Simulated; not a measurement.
A computed series for CdGa2Te4: response to strain

Take CdGa2Te4 (space group I-4, No. 82; a = 6.105 Å, c = 11.788 Å) as the base.

Strains are applied to the cell and any free atomic positions relax.

Level of theory: PBEsol (PAW; 420 eV plane waves; no spin-orbit coupling).

Notes on the quantities. energy relative to the base: free energy F.

| isotropic strain (%) | energy relative to the base (meV/atom) |
|---|---|
| -3 | 27.8 |
| -2.25 | ? |
| -1.5 | 6.5 |
| -0.75 | 1.6 |
| 0 | 0.0 |

Question: Fit ΔE = Aε² + Bε³ (ε in %) to the rows shown and predict the withheld row.

Answer: Least squares on the printed values gives A = 2.70 and B = -0.13 meV/atom (largest residual 0.0 meV/atom); this predicts 15.1 meV/atom, and the run gives 15.1 meV/atom, in agreement.

Whether these cells are dynamically stable was not tested.
